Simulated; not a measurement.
The parent structure is an ordered model of ZnInGaO₄ (space group R3m, No. 160), with Ga and Zn in separate layers; in the real crystal they share the same sites in a disordered way.

```xyz
7
Lattice="1.6553 0.9557 8.5874 -1.6553 0.9557 8.5874 0.0000 -1.9114 8.5874" Properties=species:S:1:pos:R:3 pbc="T T T"
In     0.0000     0.0000    25.6830
Ga     0.0000     0.0000     5.4847
Zn     0.0000     0.0000    20.1268
O      0.0000     0.0000     3.5168
O      0.0000     0.0000    22.6442
O      0.0000     0.0000     7.4357
O      0.0000     0.0000    18.1571
```

Cartesian axes are those of the cell as printed.

All numbers come from an electronic-structure code, r2SCAN, PAW, cutoff 500 eV, no spin-orbit coupling.

Now apply this change: the cell is scaled by 1.0084 in all directions, atoms relaxed at fixed cell.

Q: Predict the stress tensor and what it implies for the stiffness.

A: Stress of the strained cell less that of the base (GPa, compression positive):
```
  -4.31    0.00    0.00
   0.00   -4.31    0.00
   0.00    0.00   -4.23
```

Then B = −ΔP/(ΔV/V₀) with ΔV/V₀ = 0.0254 gives secant stiffness values (nonlinear terms included at this strain): B (at held cell shape, above the free-shape value) ≈ 169 GPa.

As a check, the harmonic strain energy −½ V₀ Δσ:ε is 3.9 meV/atom; the computed energy rise is 4.1 meV/atom.

Whether these cells are dynamically stable was not tested.
